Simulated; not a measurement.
The starting structures come from a database of crystals and need not be the phases stable at ambient conditions.

 Where the default PAW files enter, the runs use the earlier of the program's two default sets.

```yaml
crystal:
  lattice:
    - [3.90929, 0.00000, 0.00000]
    - [0.00000, 3.90929, 0.00000]
    - [0.00000, 0.00000, 5.52212]
  atoms:
    - { symbol: Zn, position: [0.50000, 0.00000, 0.76306] }
    - { symbol: Zn, position: [0.00000, 0.50000, 0.23694] }
    - { symbol: Se, position: [0.00000, 0.00000, 0.50000] }
    - { symbol: S, position: [0.50000, 0.50000, 0.00000] }
```

Space group of this cell: P-4m2. The cell is taken as given.

The numbers are results of r2SCAN (plane waves, PAW), not measurements.

The current runs along the normal of the first two printed vectors; no spin-orbit coupling. Scaled by the factor s: all lengths (ions clamped). Meshes 8×8×6 and 8×8 across the current in all rows.

```json
[
 {"s": "0.98", "mean pressure (GPa)": "5.0", "band gap (eV)": "?"},
 {"s": "1.00", "mean pressure (GPa)": "0.1", "band gap (eV)": "2.16"},
 {"s": "1.02", "mean pressure (GPa)": "-3.7", "band gap (eV)": "1.92"}
]
```

**Question.** Take the slope of the band gap against ln s from the two given rows, extrapolate to s = 0.98, and say what the run there gives.

**Answer.** Slope = (1.92 − 2.16) / ln 1.02 = -12.1 eV. The line gives 2.16 + (-12.1) × ln 0.98 = 2.40 eV. The run gives 2.41 eV, which agrees with the line within the rounding of the printed gaps.
